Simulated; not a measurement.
**Ti3AlN: pressure series**

Base system: Ti3AlN in the anti-perovskite structure (space group Pm-3m, No. 221; a = 4.086 Å; a cell from a computed database, its experimental status unchecked).

Cell and atoms are relaxed at each pressure.

All numbers come from Kohn–Sham DFT with the PBEsol functional, run with PAW and 420 eV plane waves, no spin-orbit coupling.

```
case                 density  shortest interatomic distance
----------------  ----------  -----------------------------
base              4.49 g/cm³                        2.043 Å
pressure −2 GPa   4.44 g/cm³                        2.051 Å
pressure −1 GPa   4.47 g/cm³                        2.047 Å
pressure 0.3 GPa  4.50 g/cm³                        2.042 Å
pressure 0.7 GPa  4.51 g/cm³                        2.040 Å
pressure 1.5 GPa  4.53 g/cm³                        2.037 Å
pressure 3 GPa    4.57 g/cm³                        2.032 Å
pressure 5 GPa    4.62 g/cm³                        2.025 Å
pressure 7.5 GPa         ___                            ___
pressure 10 GPa   4.73 g/cm³                        2.008 Å
```

Complete the table.


- pressure 7.5 GPa, density: 4.68 g/cm³
- pressure 7.5 GPa, shortest interatomic distance: 2.016 Å

Load acts through the strain it causes; cell and atoms are relaxed under it. No phonon test of stability was made. No other phases were tried under pressure. The final runs are not spin-polarised.
